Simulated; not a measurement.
Consider this model of amorphous La₁₂Nb₈O₃₈.

```
La6Nb4O19
1.0
    9.77571    -0.56257     0.52645
   -0.56257     9.39217    -0.71426
    0.52645    -0.71426     9.72834
La Nb O
12 8 38
Direct
  0.80557   0.03709   0.13754
  0.30320   0.29921   0.66997
  0.47535   0.24081   0.01244
  0.56209   0.03140   0.64187
  0.42334   0.98194   0.30990
  0.99338   0.47180   0.41887
  0.78907   0.52953   0.07328
  0.47769   0.76160   0.94574
  0.61717   0.33753   0.38061
  0.82609   0.78553   0.76568
  0.76713   0.78217   0.40207
  0.07871   0.81472   0.18454
  0.11343   0.36610   0.05423
  0.44238   0.63702   0.58871
  0.16189   0.80207   0.53164
  0.35824   0.54662   0.22532
  0.12844   0.60833   0.81570
  0.21042   0.98573   0.92439
  0.88749   0.13455   0.49355
  0.67363   0.41391   0.73979
  0.42361   0.15871   0.50336
  0.78587   0.52666   0.32368
  0.32923   0.48482   0.03586
  0.93450   0.99008   0.33790
  0.02522   0.95566   0.00645
  0.83200   0.77083   0.16332
  0.48800   0.26442   0.77704
  0.53855   0.45737   0.60929
  0.21124   0.75484   0.95001
  0.22336   0.19097   0.92286
  0.57807   0.14511   0.18396
  0.37188   0.80522   0.53798
  0.18846   0.36627   0.22796
  0.72139   0.23475   0.59991
  0.04152   0.25239   0.54443
  0.35367   0.59991   0.76071
  0.95049   0.64343   0.87812
  0.64680   0.59630   0.86775
  0.03433   0.54255   0.11396
  0.44516   0.73035   0.18866
  0.13897   0.88967   0.72499
  0.97407   0.73560   0.50010
  0.40317   0.51240   0.42267
  0.63161   0.96329   0.39236
  0.28370   0.99543   0.10278
  0.52817   0.44209   0.18363
  0.84145   0.24443   0.35235
  0.40502   0.96639   0.84073
  0.14578   0.59466   0.61699
  0.81807   0.98369   0.61050
  0.82207   0.51063   0.64056
  0.60845   0.75241   0.62637
  0.12689   0.41787   0.84822
  0.69078   0.90728   0.93790
  0.20186   0.64994   0.33947
  0.18566   0.93856   0.41368
  0.70972   0.33757   0.90390
  0.95054   0.25278   0.06351
```

Methods: PBE, scalar-relativistic without spin-orbit coupling; r2SCAN, scalar-relativistic without spin-orbit coupling; HSE06, scalar-relativistic without spin-orbit coupling. Neutral PBE cell, which sets geometry, pressure and energy: sampling: a 2×2×2 Γ-centred mesh; Fermi-Dirac width 0.02 eV; no spin polarisation. Exact exchange is cut at the faces of this 9 Å cell, which leaves hybrid gaps a finite-size error.

Preparation: random packing, a CHGNet melt and quench, and a DFT relaxation. O atoms were pushed apart during the dynamics, to hinder bonds among them. The hot cell started wider than the set density and was brought back towards it in steps. It is the lowest in DFT energy of 2 quenches. It is a model cell: composition and starting density were chosen by hand, and all elements were melted together. No dispersion term was used. The quench was far faster than any real one, so the model tends to hold more defects than a real film. A cell of this size samples the disorder only roughly. Volume and shape were free in the relaxation.

Problem. Give the pressure, the energy against reference phases and the spacing of the highest filled and lowest empty levels.

Solution. 
The pressure on a 2×2×2 Γ-centred mesh is 0.05 GPa and the largest force and stress component on that mesh (the relaxation ran on the zone centre alone) is 0.07 eV/Å and 0.1 GPa. The energy relative to hexagonal La2O3 + Nb2O5 (C2/m) (lowest mix at this level among the binary oxides computed, not always the ambient ones; crystalline lanthanum niobates are left out, so a negative value doesn't mean that the glass is stable against crystallising) comes out as -0.045 eV/atom. The gap on a 2×2×2 Γ-centred mesh (PBE) comes out as 3.06 eV. The gap at the zone centre (PBE) comes out as 3.19 eV and the gap at the zone centre (r2SCAN) is 3.54 eV. The gap at the zone centre (HSE06) comes out as 4.57 eV and the distance between the nearest levels spread over more than a fifth of the atoms or a third of the atoms of their main element (six at least) (PBE, zone centre) is 3.19 eV.

Problem. At PBE and the zone centre, how localised are the states just below and above the Fermi level (participation number: the atoms over which a state spreads)?

Solution. The highest filled state is spread over 15.3 atoms' worth, largest on O34, with weights by element (charge in smoothed Voronoi cells) O 0.91, La 0.08, Nb 0.01. The lowest empty state is spread over 14.7 atoms' worth, largest on Nb14, with weights by element (charge in smoothed Voronoi cells) Nb 0.55, O 0.36, La 0.09.

Bonds are counted up to La-La 3.96 Å, La-Nb 3.54 Å, La-O 3.34 Å, Nb-Nb 3.12 Å, Nb-O 2.44 Å, O-O 1.58 Å. Two cations that share two anions don't count as bonded, nor two that share one unless they lie closer than La-La 3.85 Å, La-Nb 3.45 Å, Nb-Nb 3.04 Å.

Added carriers, by PBE, scalar-relativistic without spin-orbit coupling on the zone centre alone. Charged cells keep the cell fixed and stand in a uniform background, with no image correction, at a width of 0.01 eV; where the count is odd the moment is locked at 1 μB, unless the neutral cell bore moments. Each starts from the undistorted neutral geometry alone. PBE's self-interaction favours spread-out carriers, so it can miss traps that a hybrid finds.

Problem. What happens at PBE when the cell takes an extra electron and the atoms relax?

Solution. Relaxation lowers the charged cell by 0.27 eV. The largest moves are O45 0.21 Å, La3 0.20 Å, O41 0.20 Å, O23 0.18 Å. The level that holds the added charge spreads over 5.6 atoms' worth, most on Nb18 (weight 0.39): a localised (trapped) carrier, which neighbours of that atom can share. Bonds broken: La10-O25. Made neutral again at that geometry, the cell lies +0.44 eV from the neutral start.

Problem. What happens at PBE when the cell takes a hole and the atoms relax?

Solution. Relaxation lowers the charged cell by 0.32 eV. The largest moves are La10 0.60 Å, O51 0.46 Å, O25 0.24 Å, O37 0.20 Å. The level that was emptied spreads over 2.8 atoms' worth, most on O51 (weight 0.52): a localised (trapped) carrier, which neighbours of that atom can share. Bonds broken: La8-O45, La10-O51, La12-O42. Bonds formed: La2-O49, La9-O51. Made neutral again at that geometry, the cell lies +1.18 eV from the neutral start.
